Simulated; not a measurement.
# How far PBE and r2SCAN part for ZnO, holes 1.0×10^22 cm⁻³

Take ZnO in the wurtzite structure (space group P6_3mc, No. 186; a = 3.280 Å, c = 5.293 Å) as the base.

(Cell as relaxed with PBE.)

Levels (PAW): PBE (420 eV, no spin-orbit coupling); r2SCAN (500 eV, without spin-orbit coupling).

Each level relaxes its own structure.

| base | PBE | r2SCAN |
|---|---|---|
| volume per atom | 12.33 Å³ | 11.81 Å³ |
| lattice parameter a | 3.280 Å | 3.235 Å |
| band gap | 0.74 eV | 1.24 eV |

It is then changed as follows: holes 1.0×10^22 cm⁻³, on a uniform background at fixed cell, with the atoms relaxed.

| quantity | PBE | r2SCAN |
|---|---|---|
| gap between the host's bands | 1.15 eV | 1.63 eV |
| gap character | direct at Γ | direct at Γ |
| shift of the gap caused by the change | +0.41 eV | +0.39 eV |
| Fermi level relative to the doped band's edge (positive inside the band; to 0.05 eV) | +0.40 eV | +0.40 eV |

PBE's gap between the host's bands lies 0.48 eV below r2SCAN's; the two agree on the gap character and Fermi level from band edge. Neither level is exact; r2SCAN is the comparison here, not a measurement.

Carriers are added with a uniform compensating background; total energy and stress of such cells depend on the potential's zero and are not compared; many-body gap narrowing is missing at this level. All runs are without spin polarisation, though holes this dense in the O 2p bands may favour a magnetic state. Stability against distortions was not tested.
